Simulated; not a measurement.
Sc on the 1x1 (100) surface of rock-salt TiC (cut with top plane C + Ti), one in a 2x2 cell, started at the site 'bridge C-Ti (span 2.2 Å)'

Host crystal: rock-salt TiC, a metal or without a clear band gap (PBE).

The numbers are results of PBE (plane waves to 420 eV, PAW), not measurements.

Set-up: 33 atoms, 6.6 Å thick at the start under the adsorbate (thin: gaps and levels are the slab's own); mesh 5x5x1; 0.1 eV smearing; dipole correction on; 16 atoms held, the rest relaxed; symmetry of the start imposed; no spin, no spin-orbit, no U, no dispersion correction. At the end it is bonded to C + 4 Ti. In PBE this state lies 0.16 eV over the lowest of the starts that converged ('hollow C-C-Ti-Ti').

- adsorption energy against an atom of hcp Sc = 1.14 eV
- work function of the top face = 2.57 eV
- change of the work function = -1.88 eV
- change of the step from the bottom to the top vacuum level, against the clean slab = -1.88 eV
- energy released by relaxation = 2.18 eV
- height of the binding atom over the mean of the host atoms within 0.3 Å of the top one = 3.940 bohr
- nearest host atoms of the binding atom = C at 1.99 Å, Ti at 3.08 Å, Ti at 3.09 Å
- largest move of a host atom = 0.05 Å
- note = in the relaxation the adsorbate left its starting site by 1.1 Å
- cost = very roughly 27 core-minutes

A negative adsorption energy means that the adsorbate is more stable on the surface than in its reference.
